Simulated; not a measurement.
## PBE against r2SCAN: InN, Li interstitial (started 2.26 Å from the nearest host atom)

Take a 16-atom supercell of InN in the wurtzite structure (space group P6_3mc, No. 186; a = 3.581 Å, c = 5.788 Å) at its relaxed geometry as the base.

(Cell as relaxed with PBE.)

Levels (PAW): PBE (420 eV, no spin-orbit coupling); r2SCAN (500 eV, without spin-orbit coupling).

Each level relaxes its own structure.

Now apply this change: one Li atom is added in an open site, starting 2.29 Å from the nearest host atom, atoms relaxed at fixed cell, starting from a slightly rattled geometry.

| quantity | PBE | r2SCAN |
|---|---|---|
| final site of the added atom | 3 N at 2.08 Å (trigonal pyramidal) | [?] |
| pressure | 4.3 GPa | [?] |
| largest displacement of a host atom from its site in the perfect cell | 0.14 Å | [?] |

Q: Given the PBE results, estimate those of r2SCAN.

A: 
- final site of the added atom, r2SCAN: 3 N at 2.06 Å (trigonal pyramidal)
- pressure, r2SCAN: 4.8 GPa
- largest displacement of a host atom from its site in the perfect cell, r2SCAN: 0.14 Å

They disagree on the final site of the added atom; PBE's pressure lies 0.5 GPa below r2SCAN's; the two agree on the largest displacement of a host atom from its site in the perfect cell. Neither level is exact; r2SCAN is the comparison here, not a measurement.

In so small a cell the defect repeats every few ångströms: this is an ordered compound, not a dilute defect. The mesh was chosen for an insulator and is coarse for the gapless case. The final runs are not spin-polarised.
